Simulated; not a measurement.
Smallest direct gap on the k points sampled of TiO2 (Pbcn, No. 60, 12 atoms in the cell; start mp-1439; high-pressure phase) at several levels of theory

No measured value is used here.

```
level (code)                                 value (eV)  cell (Å³/atom)
-------------------------------------------  ----------  --------------
LDA                                       2.74            9.88
PBEsol                                    2.72           10.14
r²SCAN                                    3.08           10.22
r²SCAN+rVV10                               ___           10.16
dielectric-dependent PBEsol hybrid        3.90           10.14
HSE06                                      ___           10.14
PBE0                                      5.03           10.14
```

### Question
Some entries are withheld; supply them.

### Answer

- r²SCAN+rVV10, value (eV): 3.10
- HSE06, value (eV): 4.28

At these levels the smallest gap is indirect and lower: LDA 2.68, PBEsol 2.66, dielectric-dependent PBEsol hybrid 3.84, HSE06 4.22, PBE0 4.97 eV. Computed values are for a static lattice.  Values are at the level's own relaxed cell; dielectric-dependent PBEsol hybrid at the PBEsol cell; HSE06 at the PBEsol cell; PBE0 at the PBEsol cell. Cutoffs and k meshes differ between the levels. The program's density-functional and Hartree–Fock values are scalar-relativistic unless marked +SOC, with PAW data made under PBE.

A start named mp-… is a Materials Project structure, which need not be a measured phase.
